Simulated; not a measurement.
Base system: VO₂ in the rutile structure (space group P4_2/mnm, No. 136; a = 4.584 Å, c = 2.839 Å; ferromagnetic). Axes: x, y, z lie along a, b, c of the conventional cell.

(Cell as relaxed with PBE.)

Levels (PAW): PBE (420 eV, no spin-orbit coupling); r2SCAN (500 eV, no spin-orbit coupling).

Each level relaxes its own structure.

```
base                     PBE   r2SCAN
-------------------  -------  -------
volume per atom      9.94 Å³  9.72 Å³
lattice parameter a  4.584 Å  4.540 Å
band gap                zero     zero
largest site moment  0.83 μB  0.89 μB
```

It is then changed as follows: uniaxial stress, 1 GPa compression along z; all other stress components relax to zero.

```json
[
 {"quantity": "largest site moment", "PBE": "0.83 μB", "r2SCAN": "…"},
 {"quantity": "shortest interatomic distance", "PBE": "1.921 Å", "r2SCAN": "…"},
 {"quantity": "magnetic state", "PBE": "ferromagnetic", "r2SCAN": "…"},
 {"quantity": "energy relative to the base (free energy F)", "PBE": "+0.1 meV/atom", "r2SCAN": "…"}
]
```

Problem. Predict the r2SCAN column.

Solution. 
- largest site moment, r2SCAN: 0.89 μB
- shortest interatomic distance, r2SCAN: 1.908 Å
- magnetic state, r2SCAN: ferromagnetic
- energy relative to the base (free energy F), r2SCAN: +0.1 meV/atom

PBE's largest site moment lies 0.06 μB below r2SCAN's; PBE's shortest interatomic distance lies 0.0122 Å above r2SCAN's (0.6 %); the two agree on the magnetic state and energy relative to the base. Neither level is exact; r2SCAN is the comparison here, not a measurement.

Other magnetic orders, which the real material may have, were not ruled out. Without a gap, meshes like the base's 10×10×16 leave anisotropic stresses uncertain by several tenths of a GPa, and small strain energies with them. Load acts through the strain it causes; cell and atoms are relaxed under it. Beyond what the load breaks, stability against distortions was not tested. No Hubbard U is applied, and correlation can decide whether such a compound is a metal.
